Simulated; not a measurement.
Consider the following.

```yaml
crystal:
  lattice:
    - [3.78254, 0.00000, 0.00000]
    - [0.00000, 3.78254, 0.00000]
    - [1.89127, -1.89127, 4.80751]
  atoms:
    - { symbol: Ti, position: [0.00000, 0.00000, 0.00000] }
    - { symbol: Ti, position: [0.25000, 0.25000, 0.50000] }
    - { symbol: O, position: [0.04285, 0.45715, 0.91430] }
    - { symbol: O, position: [0.79285, 0.20715, 0.41430] }
    - { symbol: O, position: [0.20715, 0.79285, 0.58570] }
    - { symbol: O, position: [0.45715, 0.04285, 0.08570] }
```

Space group of this cell: I4_1/amd, anatase. The cell is taken as given; by r2SCAN its mean pressure is -1.2 GPa.

The current runs along the normal of the first two printed vectors, the (001) plane. All runs by the program, plane waves and PAW, without spin-orbit coupling; the base is r2SCAN.

```tsv
run	mean pressure (GPa)	gap (eV)
base	-1.2	2.56
all lengths scaled by 0.98	14.1	…
all lengths scaled by 1.02	-12.9	2.39
lda in place of r2scan	-8.3	2.07
lengths across the current scaled by 0.98, ions clamped	8.6	…
lengths across the current scaled by 1.02, ions clamped	-9.1	…
lengths along the current scaled by 0.97, ions clamped	6.6	2.62
lengths along the current scaled by 1.03, ions clamped	-7.3	2.50
pbesol in place of r2scan	-2.7	2.13
```

Complete the blanks.


- all lengths scaled by 0.98, gap (eV): 2.70
- lengths across the current scaled by 0.98, ions clamped, gap (eV): 2.66
- lengths across the current scaled by 1.02, ions clamped, gap (eV): 2.44
